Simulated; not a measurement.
Terminations of the (115) surface of germanium, measured from the surface '2 pairs of surface atoms bonded, H on every dangling bond'. Atoms come from or go to: C: graphite, Cl: ½ Cl2(g), H: ½ H2(g). ΔE is the energy of forming the row's surface from that one (negative: more stable at these reservoirs); the vacuum level's shift is aligned on the shared bottom. No zero-point or thermal terms. These are constructed structures in small cells; real faces may alloy, dewet or reconstruct in larger ones, and not all known structures of the face are among them. Slabs of about 15 Å with all that they carry, Fermi-Dirac smearing of 0.025 eV. Bottom of the slabs: built like the top, H on every dangling bond, free. Relaxed from the named starts with such symmetry as they have, on meshes of like density; energies extrapolated to zero smearing; no spin-orbit coupling, no U. Spin-polarised runs, if any, are marked in brackets, and their order is one that fits the cell; the others ran without spin. Where a second, spin-polarised start was run, the lower counts. A dash marks a value that is undefined for that row (no clear gap, or no work function of a gapped slab) or was not read reliably on its mesh.

These are PBE (plane waves to 420 eV, PAW) values and carry that method's errors.

| surface | atoms added per 1x1 | ΔE per 1x1 (eV) | slab gap (eV) | shift of the vacuum level (eV) |
|---|---|---|---|---|
| 2 pairs of surface atoms bonded, H on every dangling bond | none | 0.00 | 0.91 | 0.00 |
| 2 pairs of surface atoms bonded, one Cl, on a one-bond Ge at depth 0.8 Å [spin, 1.0 μB a cell] | +0.5 Cl, -3 H | 0.48 | – | 0.41 |
| 2 pairs of surface atoms bonded, H on 5 of 6 dangling bonds, none on a paired Ge at depth 1.1 Å [spin, 1.0 μB a cell] | -0.5 H | 0.36 | 0.25 | 0.02 |
| 2 pairs of surface atoms bonded, CH3 on every dangling bond (like top atoms buckled by 0.3 Å) | +3 C, +6 H | -2.23 | 0.91 | -0.80 |
| 2 pairs of surface atoms bonded, Cl on both atoms of one pair (paired Ge at depth 1.1 Å) alone | +1 Cl, -3 H | -0.69 | 0.63 | 0.62 |
| 2 pairs of surface atoms bonded, Cl on 5 of 6 dangling bonds, none on a one-bond Ge at depth 0.8 Å [spin, 1.0 μB a cell] | +2.5 Cl, -3 H | -3.18 | 0.26 | 1.49 |
| 2 pairs of surface atoms bonded, H on a one-bond Ge at depth 0.8 Å, Cl on the other 5 dangling bonds | +2.5 Cl, -2.5 H | ___ | 0.89 | 1.45 |
| 2 pairs of surface atoms bonded, no caps | -3 H | 1.27 | 0.50 | 0.00 |
| 2 pairs of surface atoms bonded, one H, on a one-bond Ge at depth 0.8 Å [spin, 1.0 μB a cell] | -2.5 H | 1.26 | – | 0.06 |
| 2 pairs of surface atoms bonded, Cl on 5 of 6 dangling bonds, none on a paired Ge at depth 1.1 Å [spin, 1.0 μB a cell] | +2.5 Cl, -3 H | -3.19 | 0.21 | 1.48 |
| 2 pairs of surface atoms bonded, Cl on a paired Ge at depth 0.0 Å, H on the other 5 dangling bonds | +0.5 Cl, -0.5 H | -0.75 | ___ | 0.53 |
| 2 pairs of surface atoms bonded, H on both atoms of one pair (paired Ge at depth 0.0 Å) alone | -2 H | 1.05 | 0.38 | 0.05 |

Some entries are withheld; supply them.


- 2 pairs of surface atoms bonded, H on a one-bond Ge at depth 0.8 Å, Cl on the other 5 dangling bonds, ΔE per 1x1 (eV): -3.53
- 2 pairs of surface atoms bonded, Cl on a paired Ge at depth 0.0 Å, H on the other 5 dangling bonds, slab gap (eV): 0.92
